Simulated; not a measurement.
**Mg2Sn under a change: strain tensor (xx, yy, zz, yz, xz, xy) = (−0.57, +0.49, +1.23, −1.90, +1.41, −0.76) %**

Take Mg₂Sn (space group Fm-3m, No. 225; a = 6.747 Å; relaxed with 0.1 eV smearing) as the base. Axes: x, y, z lie along the cube axes.

The change: strain tensor (xx, yy, zz, yz, xz, xy) = (−0.57, +0.49, +1.23, −1.90, +1.41, −0.76) %; the atoms relax in the strained cell.

Computed with PBEsol (plane waves to 420 eV, PAW, spin-orbit coupling left out). k-mesh 15×15×15 (Γ-centred); smearing 0.1 eV (Fermi–Dirac).

```csv
quantity,base,changed,shift
volume per atom,25.60 Å³,25.87 Å³,+0.278 Å³
space group,Fm-3m (No. 225),P-1 (No. 2),–
shortest interatomic distance,2.922 Å,2.901 Å,-0.0203 Å
energy relative to the base (free energy F),0 meV/atom,+6.8 meV/atom,+6.8 meV/atom
band gap,zero,zero,–
largest internal atomic displacement,–,0.027 Å,–
"stress (xx, yy, zz, yz, xz, xy; compression positive)",–,"(0.0, -0.4, -0.8, 1.1, -0.9, 0.5) GPa",–
```

Whether these cells are dynamically stable was not tested.

The program is an electronic-structure code.
